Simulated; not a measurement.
```yaml
crystal:
  lattice:
    - [4.05716, 0.00000, 0.00000]
    - [-2.02858, 3.51360, 0.00000]
    - [0.00000, 0.00000, 16.62658]
  atoms:
    - { symbol: Ga, position: [0.00000, 0.00000, 0.00028] }
    - { symbol: As, position: [0.00000, 0.00000, 0.15058] }
    - { symbol: Ga, position: [0.66667, 0.33333, 0.20065] }
    - { symbol: As, position: [0.66667, 0.33333, 0.35016] }
    - { symbol: Ga, position: [0.33333, 0.66667, 0.40014] }
    - { symbol: As, position: [0.33333, 0.66667, 0.54975] }
    - { symbol: Ga, position: [0.00000, 0.00000, 0.59974] }
    - { symbol: As, position: [0.00000, 0.00000, 0.74926] }
    - { symbol: Ga, position: [0.66667, 0.33333, 0.79956] }
    - { symbol: As, position: [0.66667, 0.33333, 0.94989] }
```

Method: PBE (plane waves to 420 eV, PAW). Spin–orbit coupling is left out; PBE gaps are too small against experiment. Its k-point mesh 12×12×3, Fermi–Dirac width 0.01 eV.

Q: Which polytype is this, and how does it compare with the cubic form?

A: GaAs 5H (hccch), stacking ACBAC, hexagonality 40 %, space group P3m1 (a stacking that need not occur in nature); +4.7 meV/atom against 3C, layer spacing over a = 0.8196 (ideal 0.8165), PBE gap 0.16 eV.
